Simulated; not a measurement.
Cubic perovskite RbZnF₃ was calculated with r²SCAN+rVV10 (PAW).

Settings: plane-wave cutoff 560 eV, 8×8×8 k mesh, Fermi–Dirac smearing 0.01 eV, scalar-relativistic PAW data made under PBE.

Properties against volume:

| V (Å³/atom) | P (GPa) | direct gap at Γ (eV) | smallest gap on the k mesh (eV) |
|---|---|---|---|
| 12.825 | 6.25 | 6.852 | 4.863 |
| 13.098 | 3.92 | 6.662 | 4.791 |
| 13.371 | 1.85 | 6.481 | 4.722 |
| 13.644 | 0.00 | 6.307 | 4.656 |
| 13.917 | -1.66 | 6.139 | 4.593 |
| 14.190 | -3.13 | 5.979 | 4.531 |
| 14.463 | -4.44 | 5.825 | 4.472 |

The fundamental gap (4.66 eV at the equilibrium volume, with added k points) lies elsewhere than Γ–Γ.

Spin–orbit coupling is not included.

The program is a first-principles code.
